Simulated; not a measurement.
# hcp Ti (1 0 0) on germanium (0 0 1), 2 Zn added to 5 surface sites at each interface (film strained to the substrate, started from cuts of the bulks and a machine-learned relaxation; slabs Ge60 and Ti48Zn4, which can lie off the formulas)

A periodic stack without vacuum, hcp Ti (1 0 0) on germanium (0 0 1), 2 Zn added to 5 surface sites at each interface (film strained to the substrate, started from cuts of the bulks and a machine-learned relaxation; slabs Ge60 and Ti48Zn4, which can lie off the formulas): substrate slab Ge60, film Ti48Zn4, surface cells [[0, -1], [5, 1]] and [[2, 0], [3, 3]], film strained by -2.0 and +3.2 %, outermost planes Ge/Ge and Ti/Ti as cut, which need not be the usual terminations and can put a slab off its formula.

The start was prepared with a machine-learned potential, and the result is one local minimum, with the in-plane cell held and forces under 0.04 eV/Å; the film can end far from its bulk form.

Level of theory: PBE (plane waves to 420 eV, PAW). Spin–orbit coupling is left out; the runs are not spin-polarised; PBE gaps are too small against experiment. Its k-point mesh 5×2×1, Fermi–Dirac width 0.05 eV.

- interface area = 82.9 Å²
- period = 27.13 Å
- heights between the nearest atoms of the two slabs at the two interfaces = -1.34 and -1.10 Å
- Ge–Ti contacts across the interfaces within 1.22 times the sum of covalent radii = 82, mean 2.82 Å
- Ge–Zn contacts across the interfaces within 1.22 times the sum of covalent radii = 15, mean 2.77 Å

```
CELL_PARAMETERS angstrom
      5.75866    -0.00274     0.12420
      8.63354    14.38633     0.71228
      2.76045     1.69089    27.27160
ATOMIC_POSITIONS crystal
  Ge 0.14917 0.03118 0.03051
  Ge 0.30184 0.16190 0.03732
  Ge 0.57186 0.40081 0.04755
  Ge 0.72279 0.53107 0.04740
  Ge 0.96348 0.78360 0.02523
  Ge 0.68541 0.30584 0.95736
  Ge 0.17354 0.31880 0.95689
  Ge 0.17149 0.63614 0.97082
  Ge 0.34804 0.82167 0.00899
  Ge 0.68296 0.98318 0.93577
  Ge 0.62318 0.95622 0.13956
  Ge 0.79923 0.15831 0.14488
  Ge 0.02651 0.35051 0.14881
  Ge 0.19565 0.56229 0.14576
  Ge 0.41989 0.75984 0.13906
  Ge 0.72458 0.07300 0.08609
  Ge 0.93248 0.26524 0.09485
  Ge 0.12827 0.46311 0.09601
  Ge 0.32390 0.66589 0.08826
  Ge 0.51903 0.87516 0.07946
  Ge 0.08876 0.93653 0.25009
  Ge 0.28436 0.13306 0.25130
  Ge 0.48112 0.33792 0.25182
  Ge 0.67100 0.54043 0.24915
  Ge 0.88361 0.74211 0.24854
  Ge 0.20269 0.04620 0.19455
  Ge 0.40307 0.24352 0.20181
  Ge 0.59124 0.44821 0.19665
  Ge 0.78153 0.65336 0.19787
  Ge 0.00704 0.84916 0.19410
  Ge 0.55456 0.91532 0.36197
  Ge 0.76328 0.11340 0.35628
  Ge 0.93943 0.32026 0.35585
  Ge 0.13815 0.52117 0.35386
  Ge 0.36239 0.71804 0.35503
  Ge 0.66839 0.02359 0.30468
  Ge 0.86860 0.22603 0.30370
  Ge 0.05463 0.43007 0.30207
  Ge 0.25954 0.63122 0.30269
  Ge 0.47723 0.82947 0.30394
  Ge 0.97337 0.89462 0.47767
  Ge 0.18067 0.11087 0.45819
  Ge 0.38154 0.30434 0.46012
  Ge 0.62852 0.49047 0.46474
  Ge 0.85242 0.69085 0.46139
  Ge 0.11912 0.99858 0.41672
  Ge 0.33788 0.20823 0.40518
  Ge 0.51252 0.41247 0.40786
  Ge 0.73597 0.60547 0.41026
  Ge 0.96402 0.80510 0.41142
  Ge 0.10467 0.04087 0.59507
  Ge 0.68525 0.01999 0.60346
  Ge 0.46992 0.37828 0.61566
  Ge 0.86487 0.53465 0.53875
  Ge 0.04495 0.72442 0.57451
  Ge 0.36898 0.11070 0.53626
  Ge 0.78740 0.22118 0.51072
  Ge 0.96945 0.34720 0.51822
  Ge 0.23269 0.57840 0.52385
  Ge 0.47371 0.83270 0.49696
  Ti 0.46812 0.21320 0.59066
  Ti 0.93670 0.23084 0.59635
  Ti 0.52412 0.56274 0.61574
  Ti 0.04085 0.55637 0.61901
  Ti 0.60934 0.89394 0.56613
  Ti 0.13134 0.87516 0.57174
  Ti 0.63964 0.41609 0.69487
  Ti 0.13318 0.41886 0.69869
  Ti 0.20797 0.73522 0.65826
  Ti 0.69243 0.73626 0.65630
  Ti 0.73078 0.08581 0.67930
  Ti 0.24513 0.07647 0.67739
  Ti 0.19314 0.24464 0.68820
  Ti 0.69910 0.24388 0.69468
  Ti 0.14978 0.58264 0.71003
  Ti 0.64688 0.58473 0.70785
  Ti 0.21335 0.90259 0.66834
  Ti 0.71840 0.89323 0.67184
  Ti 0.33023 0.43734 0.78833
  Ti 0.81938 0.44291 0.78778
  Ti 0.86960 0.76055 0.74958
  Ti 0.36596 0.76433 0.74715
  Ti 0.36823 0.10173 0.76833
  Ti 0.87074 0.10048 0.77171
  Ti 0.85426 0.27171 0.78181
  Ti 0.34852 0.27143 0.78049
  Ti 0.82072 0.60881 0.79802
  Ti 0.31992 0.60713 0.79918
  Ti 0.85974 0.93343 0.75851
  Ti 0.36053 0.93221 0.75914
  Ti 0.49016 0.45963 0.88071
  Ti 0.99133 0.46651 0.87737
  Ti 0.53007 0.78673 0.83920
  Ti 0.03329 0.78588 0.83646
  Ti 0.51361 0.12586 0.85843
  Ti 0.01904 0.12501 0.86217
  Ti 0.51209 0.28944 0.87184
  Ti 0.00650 0.29769 0.87246
  Ti 0.49047 0.63218 0.88546
  Ti 0.98626 0.63080 0.88714
  Ti 0.52736 0.95519 0.85267
  Ti 0.03012 0.95436 0.85121
  Ti 0.18033 0.47291 0.97642
  Ti 0.67114 0.47590 0.96537
  Ti 0.16411 0.80705 0.93014
  Ti 0.68198 0.80395 0.93207
  Ti 0.18503 0.14073 0.95169
  Ti 0.68757 0.13985 0.95853
  Zn 0.99237 0.38824 0.60897
  Zn 0.58176 0.70680 0.56977
  Zn 0.65473 0.64871 0.97189
  Zn 0.18562 0.97434 0.94040
```
